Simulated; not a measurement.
## Os vacancy + H interstitial in hcp Os

Calculation: PBE, PAW (plane waves to 420 eV). Cell and caveats: 48-site cell; 4×4×4 shifted k-points; start: the Os site; off centre in the vacancy; not converged in cell size; the relaxation kept the symmetry of the starting site; relaxed from one start, so a lower configuration may exist; flagged in the runs: a host that isn't quite at rest in this cell.

Neighbours after relaxation, in Å: of the emptied site: H 1.23; of the H atom: Os 1.79, Os 1.82, Os 2.61, Os 2.62, Os 2.62, Os 2.63.

Formation energies E_f are those of the neutral cell. Chemical conditions: host crystal and elements as references (Δμ(Os) = 0.00 eV, Δμ(H) = 0.00 eV; H taken from its element, since no compound that bounds it was computed at this level; only phases computed here count, gases as isolated molecules at 0 K). Reference phases: H: H2 molecule in a box, Os: hcp Os.

The name describes the start; the neighbours show where the atoms ended.

```json
[
 {"charge": "0", "moment (μB)": "not spin-polarised", "largest move off a lattice site (Å)": "0.04", "E_f, host crystal and elements as references (eV)": "3.11"}
]
```

Flagged in the runs: a host that isn't quite at rest in this cell.
